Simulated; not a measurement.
# SiC, response to strain

Consider SiC in the zinc blende structure (space group F-43m, No. 216; a = 4.380 Å). Axes: x, y, z lie along the cube axes.

Strains are applied to the cell and any free atomic positions relax; under biaxial strain the out-of-plane vector relaxes too.

All numbers come from plane-wave PAW DFT at the PBE level (unnamed code 420 eV), scalar-relativistic without spin-orbit coupling.

Notes on the quantities. energy relative to the base: free energy F.

```tsv
biaxial strain, plane normal [001], relaxed out of plane (%)	energy relative to the base (meV/atom)
0	0.0
0.5	0.7
1	2.7
1.5	6.1
2	10.7
2.5	?
3	23.7
```

Fit ΔE = Aε² + Bε³ (ε in %) to the rows shown and predict the withheld row.

Least squares on the printed values gives A = 2.77 and B = -0.045 meV/atom (largest residual 0.0 meV/atom); this predicts 16.6 meV/atom, and the run gives 16.6 meV/atom, in agreement.

Whether these cells are dynamically stable was not tested.
